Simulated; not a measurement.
Structures of equal composition on the (100) surface of silicon: 1 pair of surface atoms bonded, Ge on one of 2 surface atoms, H on every dangling bond; 1 pair of surface atoms bonded, Ge on one of 2 atoms of the third shell, H on every dangling bond; 1 pair of surface atoms bonded, Ge on one of 2 atoms under the surface, H on every dangling bond. The slabs share one bottom face, and each structure is named by its start. These are constructed structures in small cells; real faces may alloy, dewet or reconstruct in larger ones, and not all known structures of the face are among them. Slabs of about 16 Å, Fermi-Dirac smearing of 0.025 eV. Bottom of the slabs: built like the top, H on every dangling bond, free. Relaxed from the named starts with such symmetry as they have, on meshes of like density; energies extrapolated to zero smearing; spin only where a row says so; no spin-orbit coupling, no U. Brackets mark spin-polarised runs, whose order is one that fits the cell. Where a second, spin-polarised start was run, the lower counts.

Level of theory: PBE (plane waves to 420 eV, PAW).

**Question.** Put the candidates in order of energy per 1x1 cell, lowest first, for PBE.

**Answer.** 1 pair of surface atoms bonded, Ge on one of 2 atoms of the third shell, H on every dangling bond (0.000 eV), 1 pair of surface atoms bonded, Ge on one of 2 atoms under the surface, H on every dangling bond (0.015 eV), 1 pair of surface atoms bonded, Ge on one of 2 surface atoms, H on every dangling bond (0.063 eV)
